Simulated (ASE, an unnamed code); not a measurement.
A thermal frame of CoSi2 (fluorite type), cell Co32Si64, started from the crystal [in the CHGNet run: it stayed crystalline; mean temperature 1226 K (target 1200 K); density 4.73 g/cm³, volume +5 % from the start crystal's], from MD with the machine-learned potential CHGNet 0.3.0 in ASE at 1200 K. Calculation: PBE (plane waves, PAW; the unnamed code).

| Item | Value |
|---|---|
| plane-wave cutoff | 420 eV |
| k-points | one point, (1/4, 1/4, 1/4) |
| Fermi-Dirac width | 0.103 eV |
| spin | not polarised; no spin-orbit coupling |

A check of the k-sampling: on the last frame of the same run a denser mesh moved the PBE forces by 0.038 eV/Å rms, the static pressure by 0.03 GPa and the free energy by 3 meV/atom. CHGNet's forces on these frames are only 0.67 times the DFT ones, so the atoms are displaced more than DFT's own dynamics would at this temperature.

```yaml
crystal:
  lattice:
    - [10.89397, 0.00000, 0.00000]
    - [0.00000, 10.89397, 0.00000]
    - [0.00000, 0.00000, 10.89397]
  atoms:
    - { symbol: Co, position: [0.03240, 0.98813, 0.04807] }
    - { symbol: Si, position: [0.14710, 0.37348, 0.36596] }
    - { symbol: Si, position: [0.13274, 0.11124, 0.37054] }
    - { symbol: Co, position: [0.00748, 0.24904, 0.26991] }
    - { symbol: Si, position: [0.14477, 0.13598, 0.11002] }
    - { symbol: Si, position: [0.14323, 0.36012, 0.13266] }
    - { symbol: Co, position: [0.24034, 0.00420, 0.23841] }
    - { symbol: Si, position: [0.39920, 0.37790, 0.12517] }
    - { symbol: Si, position: [0.38028, 0.13336, 0.13437] }
    - { symbol: Co, position: [0.27553, 0.23205, 0.99050] }
    - { symbol: Si, position: [0.35436, 0.12867, 0.37187] }
    - { symbol: Si, position: [0.40555, 0.36413, 0.37221] }
    - { symbol: Co, position: [0.99792, 0.01274, 0.51990] }
    - { symbol: Si, position: [0.17150, 0.39332, 0.88033] }
    - { symbol: Si, position: [0.15956, 0.09914, 0.90115] }
    - { symbol: Co, position: [0.05137, 0.22246, 0.78834] }
    - { symbol: Si, position: [0.13288, 0.12181, 0.60312] }
    - { symbol: Si, position: [0.13854, 0.36891, 0.63381] }
    - { symbol: Co, position: [0.23029, 0.98219, 0.74044] }
    - { symbol: Si, position: [0.40450, 0.37258, 0.64220] }
    - { symbol: Si, position: [0.36775, 0.15078, 0.64145] }
    - { symbol: Co, position: [0.24856, 0.24996, 0.50500] }
    - { symbol: Si, position: [0.39542, 0.10480, 0.89800] }
    - { symbol: Si, position: [0.43195, 0.37620, 0.90204] }
    - { symbol: Co, position: [0.02124, 0.48319, 0.99809] }
    - { symbol: Si, position: [0.15164, 0.88025, 0.36364] }
    - { symbol: Si, position: [0.12875, 0.62299, 0.39014] }
    - { symbol: Co, position: [0.00954, 0.73198, 0.26495] }
    - { symbol: Si, position: [0.15149, 0.60661, 0.13772] }
    - { symbol: Si, position: [0.13130, 0.84774, 0.15063] }
    - { symbol: Co, position: [0.27994, 0.48997, 0.25822] }
    - { symbol: Si, position: [0.35502, 0.85660, 0.14367] }
    - { symbol: Si, position: [0.39419, 0.61922, 0.12301] }
    - { symbol: Co, position: [0.27940, 0.74918, 0.00413] }
    - { symbol: Si, position: [0.40565, 0.62716, 0.38638] }
    - { symbol: Si, position: [0.38510, 0.88553, 0.35469] }
    - { symbol: Co, position: [0.01399, 0.50921, 0.52525] }
    - { symbol: Si, position: [0.13471, 0.88103, 0.88154] }
    - { symbol: Si, position: [0.15248, 0.63196, 0.88653] }
    - { symbol: Co, position: [0.01155, 0.76589, 0.76165] }
    - { symbol: Si, position: [0.16712, 0.63023, 0.60977] }
    - { symbol: Si, position: [0.16069, 0.85820, 0.62228] }
    - { symbol: Co, position: [0.25171, 0.51292, 0.73128] }
    - { symbol: Si, position: [0.39440, 0.89921, 0.65110] }
    - { symbol: Si, position: [0.39856, 0.64828, 0.62940] }
    - { symbol: Co, position: [0.27844, 0.75352, 0.48841] }
    - { symbol: Si, position: [0.39552, 0.58289, 0.85009] }
    - { symbol: Si, position: [0.38350, 0.87052, 0.87264] }
    - { symbol: Co, position: [0.47578, 0.96238, 0.04866] }
    - { symbol: Si, position: [0.65589, 0.38474, 0.39190] }
    - { symbol: Si, position: [0.62555, 0.15571, 0.40864] }
    - { symbol: Co, position: [0.50520, 0.22772, 0.25818] }
    - { symbol: Si, position: [0.61766, 0.11159, 0.14536] }
    - { symbol: Si, position: [0.62860, 0.36725, 0.17099] }
    - { symbol: Co, position: [0.75694, 0.00071, 0.27248] }
    - { symbol: Si, position: [0.87720, 0.37218, 0.15470] }
    - { symbol: Si, position: [0.89248, 0.11811, 0.16009] }
    - { symbol: Co, position: [0.77015, 0.24171, 0.03171] }
    - { symbol: Si, position: [0.87962, 0.12414, 0.40070] }
    - { symbol: Si, position: [0.90636, 0.37917, 0.40791] }
    - { symbol: Co, position: [0.49132, 0.01193, 0.49135] }
    - { symbol: Si, position: [0.66509, 0.39762, 0.92034] }
    - { symbol: Si, position: [0.64163, 0.17352, 0.89668] }
    - { symbol: Co, position: [0.51470, 0.24121, 0.75383] }
    - { symbol: Si, position: [0.60286, 0.10936, 0.63357] }
    - { symbol: Si, position: [0.62307, 0.37785, 0.65746] }
    - { symbol: Co, position: [0.73723, 0.02880, 0.78998] }
    - { symbol: Si, position: [0.88404, 0.37571, 0.63028] }
    - { symbol: Si, position: [0.91567, 0.15312, 0.66670] }
    - { symbol: Co, position: [0.77033, 0.27904, 0.49994] }
    - { symbol: Si, position: [0.90082, 0.12199, 0.91093] }
    - { symbol: Si, position: [0.89298, 0.34936, 0.87062] }
    - { symbol: Co, position: [0.53314, 0.49036, 0.01812] }
    - { symbol: Si, position: [0.64669, 0.88760, 0.42605] }
    - { symbol: Si, position: [0.64561, 0.63956, 0.41420] }
    - { symbol: Co, position: [0.49159, 0.74857, 0.25050] }
    - { symbol: Si, position: [0.65768, 0.62622, 0.13577] }
    - { symbol: Si, position: [0.63295, 0.86128, 0.15899] }
    - { symbol: Co, position: [0.78656, 0.49945, 0.28336] }
    - { symbol: Si, position: [0.86518, 0.88102, 0.14036] }
    - { symbol: Si, position: [0.90114, 0.59983, 0.13645] }
    - { symbol: Co, position: [0.77676, 0.75189, 0.00225] }
    - { symbol: Si, position: [0.92021, 0.61859, 0.39165] }
    - { symbol: Si, position: [0.89081, 0.87676, 0.39338] }
    - { symbol: Co, position: [0.49562, 0.48951, 0.50155] }
    - { symbol: Si, position: [0.62964, 0.86703, 0.89350] }
    - { symbol: Si, position: [0.64211, 0.63872, 0.88923] }
    - { symbol: Co, position: [0.47803, 0.74691, 0.77450] }
    - { symbol: Si, position: [0.62939, 0.60174, 0.66004] }
    - { symbol: Si, position: [0.61712, 0.88685, 0.63927] }
    - { symbol: Co, position: [0.78236, 0.48816, 0.77335] }
    - { symbol: Si, position: [0.85206, 0.89183, 0.68156] }
    - { symbol: Si, position: [0.89970, 0.62654, 0.65100] }
    - { symbol: Co, position: [0.76092, 0.76542, 0.53664] }
    - { symbol: Si, position: [0.92239, 0.62932, 0.89034] }
    - { symbol: Si, position: [0.89889, 0.86651, 0.88052] }
```

**Question.** Give the forces on atoms 1, 2, 8, 15, 22, 29, 30, 35, 37, 41, 42, 59, 62, 77, 80, 81 (eV/Å), the static pressure (no kinetic part).

**Answer.** 
```json
[
 {"atom": "Co1", "Fx Fy Fz": "-1.189 0.026 -1.840"},
 {"atom": "Si2", "Fx Fy Fz": "-0.242 0.108 1.244"},
 {"atom": "Si8", "Fx Fy Fz": "-0.823 -0.874 1.249"},
 {"atom": "Si15", "Fx Fy Fz": "-1.040 -0.537 -0.935"},
 {"atom": "Co22", "Fx Fy Fz": "0.891 0.306 -0.870"},
 {"atom": "Si29", "Fx Fy Fz": "-0.480 0.445 -0.437"},
 {"atom": "Si30", "Fx Fy Fz": "0.020 -0.606 -2.030"},
 {"atom": "Si35", "Fx Fy Fz": "-0.865 -0.531 -0.658"},
 {"atom": "Co37", "Fx Fy Fz": "1.538 -0.977 0.841"},
 {"atom": "Si41", "Fx Fy Fz": "-1.898 1.124 -0.021"},
 {"atom": "Si42", "Fx Fy Fz": "-2.019 -1.016 -1.742"},
 {"atom": "Si59", "Fx Fy Fz": "-0.260 0.510 -0.821"},
 {"atom": "Si62", "Fx Fy Fz": "1.877 -1.432 -0.958"},
 {"atom": "Si77", "Fx Fy Fz": "-0.265 -0.151 0.626"},
 {"atom": "Si80", "Fx Fy Fz": "1.260 -0.486 0.367"},
 {"atom": "Si81", "Fx Fy Fz": "-0.208 1.016 -0.465"}
]
```
- static pressure (no kinetic part): 1.48 GPa
